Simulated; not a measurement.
Terminations of the (000-1) surface of 4H silicon carbide (C plane on top), measured from the surface 'H on every top atom'. Atoms come from or go to: Al: fcc Al, B: alpha boron, Bi: rhombohedral Bi, C: graphite, Ge: germanium, H: ½ H2(g), In: tetragonal indium, O: ½ O2(g), S: ⅛ S8(g), Sb: rhombohedral Sb. ΔE is the energy of forming the row's surface from that one (negative: more stable at these reservoirs); the vacuum level's shift is aligned on the shared bottom. No zero-point or thermal terms. These are constructed structures in small cells; real faces may alloy, dewet or reconstruct in larger ones, and not all known structures of the face are among them. Slabs of about 11 Å, Fermi-Dirac smearing of 0.025 eV. Bottom of the slabs: H caps. Relaxed from the named starts with such symmetry as they have, on meshes of like density; energies extrapolated to zero smearing; spin only where a row says so; no spin-orbit coupling, no U. Brackets mark spin-polarised runs, whose order is one that fits the cell. Where a second, spin-polarised start was run, the lower counts. A dash marks a value that is undefined for that row (no clear gap, or no work function of a gapped slab) or was not read reliably on its mesh.

These are PBE (plane waves to 420 eV, PAW) values and carry that method's errors.

```csv
surface,atoms added per 1x1,ΔE per 1x1 (eV),slab gap (eV),shift of the vacuum level (eV),work function (eV)
SH on every top atom,+1 S,1.46,–,1.67,–
(√3x√3)R30° Sb adatom at T4,"-1 H, +0.333 Sb",1.37,2.20,0.30,–
(√3x√3)R30° B adatom at H3,"+0.333 B, -1 H",1.73,1.90,2.35,–
"(√3x√3)R30° Ge adatom at T4 [spin, 1.0 μB a cell]","+0.333 Ge, -1 H",1.66,–,1.07,–
(√3x√3)R30° Al adatom at T4,"+0.333 Al, -1 H",[?],0.87,-0.04,–
OH on every top atom,+1 O,[?],–,1.79,–
"2x2 C vacancy [spin, 2.0 μB a cell]","-0.25 C, -1 H",2.10,–,2.17,–
full Sb adlayer on top sites,"-1 H, +1 Sb",[?],–,0.61,–
full Bi adlayer on top sites,"+1 Bi, -1 H",1.47,–,0.00,–
"full C adlayer on top sites [spin, 0.1 μB a cell]","+1 C, -1 H",4.88,–,5.64,8.01
(√3x√3)R30° In adatom at H3,"-1 H, +0.333 In",1.65,[?],0.16,–
"(√3x√3)R30° C adatom at T4 (3 C–C bonds formed) [spin, 1.0 μB a cell]","+0.333 C, -1 H",2.86,0.75,2.30,–
```

Question: Complete the blanks.

Answer: 
- (√3x√3)R30° Al adatom at T4, ΔE per 1x1 (eV): 1.58
- OH on every top atom, ΔE per 1x1 (eV): -0.98
- full Sb adlayer on top sites, ΔE per 1x1 (eV): 1.04
- (√3x√3)R30° In adatom at H3, slab gap (eV): 0.62
